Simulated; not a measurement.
## ZrSiO4, pressure series

Base system: ZrSiO4 (space group I4_1/amd, No. 141; a = 6.624 Å, c = 5.989 Å).

Cell and atoms are relaxed at each pressure.

The values are results of plane-wave PAW DFT at the r2SCAN level (unnamed code 500 eV), scalar-relativistic without spin-orbit coupling, not measurements.

```json
[
 {"variant": "base", "shortest interatomic distance": "1.624 Å", "density": "4.63 g/cm³", "smallest direct gap": "5.46 eV", "band gap": "5.25 eV"},
 {"variant": "pressure −1 GPa", "shortest interatomic distance": "1.625 Å", "density": "4.61 g/cm³", "smallest direct gap": "5.43 eV", "band gap": "5.22 eV"},
 {"variant": "pressure 3 GPa", "shortest interatomic distance": "1.619 Å", "density": "…", "smallest direct gap": "5.56 eV", "band gap": "…"},
 {"variant": "pressure 7 GPa", "shortest interatomic distance": "1.613 Å", "density": "4.77 g/cm³", "smallest direct gap": "5.68 eV", "band gap": "5.43 eV"},
 {"variant": "pressure 15 GPa", "shortest interatomic distance": "1.601 Å", "density": "4.91 g/cm³", "smallest direct gap": "…", "band gap": "5.61 eV"},
 {"variant": "pressure 50 GPa", "shortest interatomic distance": "1.561 Å", "density": "5.42 g/cm³", "smallest direct gap": "6.52 eV", "band gap": "6.18 eV"},
 {"variant": "pressure 100 GPa", "shortest interatomic distance": "1.519 Å", "density": "5.97 g/cm³", "smallest direct gap": "7.03 eV", "band gap": "6.60 eV"}
]
```

Question: Fill in the withheld entries from the trend.

Answer: 
- pressure 3 GPa, density: 4.69 g/cm³
- pressure 3 GPa, band gap: 5.33 eV
- pressure 15 GPa, smallest direct gap: 5.90 eV

Load acts through the strain it causes; cell and atoms are relaxed under it. Stability against distortions was not tested. No other phases were tried under pressure.
